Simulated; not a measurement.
Consider Si (space group Ia-3, No. 206).

```
Si
1.0
   -3.30082     3.30082     3.30082
    3.30082    -3.30082     3.30082
    3.30082     3.30082    -3.30082
Si
8
Direct
  0.20461   0.20461   0.20461
  0.50000   0.00000   0.29539
  0.29539   0.50000   0.00000
  0.00000   0.29539   0.50000
  0.79539   0.79539   0.79539
  0.50000   0.00000   0.70461
  0.70461   0.50000   0.00000
  0.00000   0.70461   0.50000
```

All numbers come from PBEsol, spin-orbit coupling left out.

Base values:

```
Property            Value
---------------  --------
Volume per atom  17.98 Å³
```

The change: full substitution Si → Pb; the structure is relaxed again.

**Question.** How does this affect the volume per atom?

**Answer.** The volume per atom rises by 18.793 Å³ (17.98 Å³ → 36.78 Å³).

No phonon test of stability was made. As relaxed here, Pb is a hypothetical phase, not in the database extracts checked. This is not the structure that Si has at room temperature and ambient pressure.
